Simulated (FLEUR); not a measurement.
FLEUR run on a sheet of PtSe2 (3 atoms in the cell): self-consistent single point.

Method of the run: LDA (Perdew-Zunger), all-electron FLAPW (FLEUR, film geometry), scalar-relativistic valence.

```
PtSe2
1.0
    3.61926     0.00000     0.00000
   -1.80963     3.13437     0.00000
    0.00000     0.00000    16.98204
Pt Se
1 2
Direct
  0.00000   0.00000   0.50000
  0.33333   0.66667   0.58780
  0.66667   0.33333   0.41220
```

Reference input (self-consistent single point, DFT, PBE, all-electron FLAPW (FLEUR, film geometry), scalar-relativistic valence): Kmax = 3.6 1/bohr; GmaxXC = 12.6 1/bohr; xcFunctional = pbe; jspins = 1; l_soc = F; mode = gauss; fermiSmearingEnergy = 0.00499791 Htr; mesh (inpgen div1-3) = 9 9 1; inpgen gamma flag = false; Gmax = 12.6 1/bohr; numbands = 0; maxIterBroyd = 99. This run's input differs from it in these lines:

```diff
@@ -15,2 +15,3 @@
 &comp jspins=1 /
+&exco xctyp='pz' /
 &kpt div1=9 div2=9 div3=1 /
@@ -27,3 +28,3 @@
       <coreElectrons ctail="T" frcor="F" kcrel="0" coretail_lmax="0"/>
-      <xcFunctional name="pbe" relativisticCorrections="F"/>
+      <xcFunctional name="pz" relativisticCorrections="F"/>
       <magnetism jspins="1"/>
```

Output (repeated stretches shortened):

```
 Iteration:     1   Distance:      13.05247773 me/bohr^3
 Iteration:     2   Distance:      11.62511031 me/bohr^3
 Iteration:     3   Distance:       4.92980006 me/bohr^3
 Iteration:     4   Distance:       1.93337433 me/bohr^3
 Iteration:     5   Distance:       1.29662903 me/bohr^3
   [... 14 lines left out ...]
 Iteration:    20   Distance:       0.00020745 me/bohr^3
 Iteration:    21   Distance:       0.00003823 me/bohr^3
 Iteration:    22   Distance:       0.00003081 me/bohr^3
 Iteration:    23   Distance:       0.00000783 me/bohr^3
 Reset of history
 Run finished successfully
 Stop message:
   Structural relaxation: new displacements generated

[file out, last iteration]
             iter=     24
[...]
          vacuum :                            -0.0003762116
 9990nmzxy=  100
 9992nmzdiff=  153
          vacuum :                            -0.0098864350
          total density-effective poten   -4.0268449761E+04
          vacuum :                            -0.0073187406
          total charge density-energy d   -5.1652919856E+02
 Updated energy parameters for spin:           1
[...]
 fermi energy and band-weighting factors:

[...]
FERMIE:
          first approx. to ef    (T=0)  :  -0.208238 htr   (energy of the highest occ. eigenvalue)
          number of occ. states  (T=0)  :        288
          first approx. to seigv (T=0)  : -60.834423 htr
   [... lines left out ...]
          total moment                 =     0.00000
 Direct bandgap for spin            1 :    4.2000196701414971E-002  Htr
 ---->    free energy=                    -23290.5975198961 htr
   [... lines left out ...]
      extrapolation for T->0
 ---->    total electron energy=          -23290.5975198961 htr
 ***** TOTAL FORCES ON ATOMS *****
 TOTAL FORCE FOR ATOM TYPE=  1  X=  0.000   Y=  0.000   Z=  0.000
                       FX_TOT= 0.000000 FY_TOT= 0.000000 FZ_TOT= 0.000000
 TOTAL FORCE FOR ATOM TYPE=  2  X=  3.420   Y= -1.974   Z=  2.818
                       FX_TOT= 0.000000 FY_TOT= 0.000000 FZ_TOT=-0.016372
```

The run converged in 23 iterations. FLEUR gives forces in its relaxation mode, with a further iteration, so its stop message speaks of a relaxation. 

The starting cell was generated: these elements placed on a structure prototype, without a prior relaxation; it need not be a known phase or ordering of this composition. Its lattice was rescaled in the plane by a random factor within 2.5 % of one. Spin-orbit coupling is off. Values depend on the basis (sphere radii, cutoffs, local orbitals), which need not be converged.

These are the values that this program gave, and no reference: the default basis lacks the next d shell.

Cost on one core of a shared machine: roughly 40 s.
